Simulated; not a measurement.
**HfN: response to strain**

Base system: HfN in the rock salt structure (space group Fm-3m, No. 225; a = 4.468 Å; relaxed with 0.1 eV smearing). Axes: x, y, z lie along the cube axes.

Strains are applied to the cell and any free atomic positions relax; under biaxial strain the out-of-plane vector relaxes too.

Level of theory: plane-wave PAW DFT at the LDA level (unnamed code 420 eV), scalar-relativistic without spin-orbit coupling.

Candidates:
(a) biaxial strain −0.50 %, plane normal [001], relaxed out of plane
(b) biaxial strain −1.00 %, plane normal [001], relaxed out of plane
(c) biaxial strain +2.00 %, plane normal [001], relaxed out of plane

Problem. Order them by out-of-plane strain, highest first.

Solution. (b) biaxial strain −1.00 %, plane normal [001], relaxed out of plane (+0.34 %), (a) biaxial strain −0.50 %, plane normal [001], relaxed out of plane (+0.17 %), (c) biaxial strain +2.00 %, plane normal [001], relaxed out of plane (-0.66 %)

Stability against distortions was not tested. The final runs are not spin-polarised. An odd electron count without spin: HfN.
